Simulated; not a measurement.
Consider a periodic stack without vacuum, tetragonal indium (1 1 0) on 4H silicon carbide (1 0 0) (film strained to the substrate, started from cuts of the bulks and a machine-learned relaxation; slabs Si54C54 and In32, which can lie off the formulas): substrate slab Si54C54, film In32, surface cells [[0, 1], [-3, 0]] and [[4, 2], [0, 2]], film strained by -1.4 and +2.2 %, outermost planes CSi/CSi and In/In as cut, which need not be the usual terminations and can put a slab off its formula. Its start:

```xyz
140
Lattice="10.1293 0.0000 0.0214 0.0000 9.2823 0.0040 -1.6403 -2.5686 22.4095" Properties=species:S:1:pos:R:3 pbc="T T T"
Si     5.1233     2.7258     1.3024
Si     5.1355     8.9112     1.3052
Si     5.0957     5.8033     1.2556
Si     0.0336     2.7017     1.2455
Si     0.0650     8.5754     1.2746
Si     0.1153     6.1387     1.2365
C      6.9696     2.7214     1.1545
C      6.9804     8.9190     1.1361
C      6.9568     5.8037     1.1294
C      1.8722     2.7201     1.2150
C      1.8947     8.8933     1.2251
C      1.9108     5.8206     1.2231
Si     5.0994     4.2686     3.8846
Si     5.0990     1.1734     3.8844
Si     5.1123     7.3596     3.8958
Si     0.0358     4.2791     3.8391
Si     0.0380     1.1669     3.8489
Si     0.0356     7.3526     3.8933
Si     7.5864     2.7206     2.9132
Si     7.6012     8.9055     2.9001
Si     7.5865     5.8200     2.8727
Si     2.4996     1.1578     2.0499
Si     2.5531     7.3385     2.1032
Si     2.4905     4.3006     2.0577
C      6.9924     4.2733     3.8360
C      6.9920     1.1690     3.8393
C      7.0011     7.3636     3.8377
C      1.9204     4.2598     3.8720
C      1.9240     1.1721     3.8601
C      1.9336     7.3634     3.8991
C      9.4978     2.7192     2.9866
C      9.4984     8.9068     3.0035
C      9.4960     5.8133     2.9781
C      4.4034     1.1747     2.0844
C      4.4367     7.3591     2.1060
C      4.4032     4.2641     2.1020
Si     5.0815     5.8168     6.5580
Si     5.0800     2.7327     6.5453
Si     5.0814    -0.3815     6.5459
Si     0.0213     5.8089     6.5268
Si     0.0223     2.7257     6.5107
Si     0.0198    -0.3658     6.5223
Si     7.6170     4.2757     5.6177
Si     7.6139     1.1761     5.6226
Si     7.6109     7.3616     5.6262
Si     2.5552     2.7182     4.7549
Si     2.5607    -0.3669     4.7662
Si     2.5588     5.8044     4.7696
C      6.9758     5.8158     6.5335
C      6.9749     2.7277     6.5227
C      6.9752    -0.3722     6.5274
C      1.9151     5.8153     6.5584
C      1.9157     2.7229     6.5478
C      1.9129    -0.3724     6.5535
C      9.5155     4.2723     5.6388
C      9.5140     1.1772     5.6448
C      9.5077     7.3618     5.6690
C      4.4551     2.7194     4.7601
C      4.4594    -0.3734     4.7591
C      4.4586     5.8129     4.7675
Si     5.0650     7.3589     9.2459
Si     5.0600     4.2730     9.2437
Si     5.0661     1.1611     9.1814
Si     0.0185     7.3659     9.1632
Si     0.0129     4.2644     9.1772
Si     0.0241     1.1856     9.1717
Si     7.6018     5.8145     8.3249
Si     7.6020     2.7341     8.3122
Si     7.6048    -0.3705     8.3167
Si     2.5413     4.2683     7.4684
Si     2.5365     1.1749     7.4624
Si     2.5423     7.3631     7.4719
C      6.9519     7.3631     9.2125
C      6.9468     4.2743     9.2169
C      6.9650     1.1818     9.1947
C      1.9102     7.3640     9.2549
C      1.9051     4.2742     9.2491
C      1.9115     1.1629     9.2488
C      9.5005     5.8148     8.3238
C      9.5035     2.7258     8.3130
C      9.5033    -0.3637     8.3237
C      4.4383     4.2753     7.4536
C      4.4337     1.1730     7.4199
C      4.4385     7.3595     7.4585
Si     5.1481    -0.0517    11.8257
Si     5.1298     5.8219    11.9108
Si     5.0740     2.3558    11.7944
Si     0.0014    -0.3602    11.7246
Si    -0.0161     5.8008    11.7253
Si     0.0255     2.7447    11.8308
Si     7.5304     7.3749    10.9961
Si     7.5184     4.2505    11.0139
Si     7.5826     1.2121    10.9856
Si     2.4920     5.8236    10.2117
Si     2.4971     2.7158    10.1829
Si     2.5054    -0.3839    10.2206
C      6.9826    -0.3454    11.8665
C      6.9624     5.8202    11.9003
C      6.8917     2.7322    11.8841
C      1.8310    -0.3843    11.9670
C      1.8197     5.8002    11.9496
C      1.8798     2.7260    11.9338
C     -0.7067     7.3652    10.9334
C     -0.7103     4.2464    10.9546
C     -0.6740     1.2132    10.9654
C      4.4116     5.8202    10.1707
C      4.3978     2.7159    10.0874
C      4.4088    -0.3853    10.1223
In     1.8929     7.3211    13.5240
In    -0.5005     2.9125    14.3519
In     2.5158     1.1703    13.3285
In     2.7156     4.2792    13.2243
In     4.7298     7.6612    13.8765
In     6.5788     2.8141    14.1634
In     7.7942    -0.2547    13.9812
In     7.8149     5.7998    14.0122
In     0.5073     5.0761    17.0023
In     0.0032     0.2778    15.7582
In     2.6072    -1.8930    16.8076
In     2.6266     3.0229    16.3456
In     4.9952     5.2292    16.1048
In     4.7394     0.6017    16.3324
In     8.0989    -1.9948    16.6519
In     7.8444     3.1884    17.0595
In    -0.3786     2.9322    19.4564
In    -0.4426    -1.7930    19.3699
In     3.3424     4.9109    18.9804
In     1.7161     0.7445    18.1177
In     5.3520     2.7112    18.6784
In     5.5440    -1.8830    18.3663
In     7.6484     5.1701    19.5653
In     7.7708     0.5263    18.7404
In     0.3443     0.3578    21.4270
In     0.4106     5.6462    21.5113
In     2.3678     3.1113    21.3473
In     2.8072    -2.0972    20.7378
In     3.7965     0.5876    20.2515
In     5.9438     4.7874    22.1442
In     6.2110     1.6957    22.2723
In     6.2026    -1.3826    22.2606
```

The start was prepared with a machine-learned potential, and the result is one local minimum, with the in-plane cell held and forces under 0.04 eV/Å; the film can end far from its bulk form.

These are PBE (plane waves to 420 eV, PAW) values and carry that method's errors. Spin–orbit coupling is left out; the runs are not spin-polarised; PBE gaps are too small against experiment. Its k-point mesh 3×3×1, Fermi–Dirac width 0.05 eV.

Task: Predict the relaxed interface.

Result: The interface area is 94.0 Å² and the period comes out as 21.68 Å. The heights between the nearest atoms of the two slabs at the two interfaces is 1.11 and 1.13 Å and the C–In contacts across the interfaces within 1.22 times the sum of covalent radii is 18, mean 2.29 Å. The In–Si contacts across the interfaces within 1.22 times the sum of covalent radii comes out as 17, mean 2.84 Å.
